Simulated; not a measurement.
The reference is BN in the h-BN type structure (space group P6_3/mmc, No. 194; a = 2.500 Å, c = 6.413 Å; layered, stacked along the Cartesian z axis).

It is then changed as follows: cell and atoms relaxed at a pressure of 1.8 GPa.

Levels (PAW, earlier PAW set): PBEsol-D3(BJ) (420 eV, no SOC); r2SCAN (500 eV, scalar-relativistic without spin-orbit coupling); HSE06 (420 eV, scalar-relativistic without spin-orbit coupling); PBEsol+SOC (420 eV, noncollinear with spin-orbit coupling).

One geometry, relaxed with PBEsol-D3(BJ), under each level:

```json
[
 {"level": "PBEsol-D3(BJ)", "band gap": "4.00 eV", "lowest conduction level above the VBM at special points": "M 4.00 eV; H 4.48 eV; L 4.55 eV; K 4.93 eV"},
 {"level": "r2SCAN", "band gap": "4.68 eV", "lowest conduction level above the VBM at special points": "M 4.68 eV; H 5.20 eV; L 5.23 eV; K 5.65 eV"},
 {"level": "HSE06", "band gap": "…", "lowest conduction level above the VBM at special points": "…"},
 {"level": "PBEsol+SOC", "band gap": "4.00 eV", "lowest conduction level above the VBM at special points": "M 4.00 eV; H 4.48 eV; L 4.55 eV; K 4.93 eV"}
]
```

### Question
Give the withheld HSE06 results, with the conduction levels at M, H and L only.

### Answer

- HSE06, band gap: 5.43 eV
- HSE06, lowest conduction level above the VBM at special points: M 5.43 eV; H 5.96 eV; L 5.99 eV

Single points use the geometry relaxed with PBEsol-D3(BJ). Their cutoffs differ, which shifts pressures a little. The hybrid gap comes from the SCF mesh plus the semilocal run's edge points and a few special points and is an upper bound. The spin-orbit shifts are approximate. Load acts through the strain it causes; cell and atoms are relaxed under it. Stability against distortions was not tested.
